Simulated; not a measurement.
```
CELL_PARAMETERS angstrom
      4.05122     0.00000     0.00000
      0.00000     4.05122     0.00000
      0.00000     0.00000    34.43194
ATOMIC_POSITIONS crystal
  Al 0.00000 0.00000 0.99988
  As 0.50000 0.00000 0.04147
  Al 0.50000 0.50000 0.08306
  As 0.00000 0.50000 0.12465
  Al 0.00000 0.00000 0.16622
  As 0.50000 0.00000 0.20780
  Al 0.50000 0.50000 0.24938
  As 0.00000 0.50000 0.29096
  Al 0.00000 0.00000 0.33254
  As 0.50000 0.00000 0.37412
  Al 0.50000 0.50000 0.41571
  As 0.00000 0.50000 0.45730
  Al 0.00000 0.00000 0.49888
  As 0.50000 0.00000 0.54031
  Ga 0.50000 0.50000 0.58226
  As 0.00000 0.50000 0.62404
  Ga 0.00000 0.00000 0.66580
  As 0.50000 0.00000 0.70759
  Ga 0.50000 0.50000 0.74938
  As 0.00000 0.50000 0.79118
  Ga 0.00000 0.00000 0.83297
  As 0.50000 0.00000 0.87473
  Ga 0.50000 0.50000 0.91651
  As 0.00000 0.50000 0.95846
```

Levels used, each named beside its values: PBE (plane waves to 420 eV, PAW); HSE06 (plane waves to 420 eV, PAW). Geometries and values that name no level are of the first. No spin–orbit coupling; PBE gaps are too small against experiment. Its k-point mesh 8×8×1, Fermi–Dirac width 0.01 eV. HSE06 ran on meshes of its own (5×5×4); its edges and gaps are taken over the mesh and over extra points off it, mostly where PBE has its edges.

Question: This cell holds two materials in layers. Name them, and give its gap and band alignment.

Answer: A (001) superlattice of 7 double layers of AlAs and 5 of GaAs (both in the zinc blende type), in-plane lattice that of AlAs; the cell holds Al7As12Ga5. Offsets are the edge of GaAs less that of AlAs.
* **PBE gap of the superlattice over the mesh and listed points off it**: 0.86 eV
* **valence offset, GaAs less AlAs (PBE)**: +0.46 eV
* **conduction offset, GaAs less AlAs (PBE)**: -0.86 eV
* **alignment (PBE)**: type I (straddling)
* **valence offset, GaAs less AlAs (HSE06 edges on the PBE line-up)**: +0.50 eV
* **conduction offset, GaAs less AlAs (HSE06 edges on the PBE line-up)**: -0.60 eV
* **alignment (HSE06 edges on the PBE line-up)**: type I (straddling)
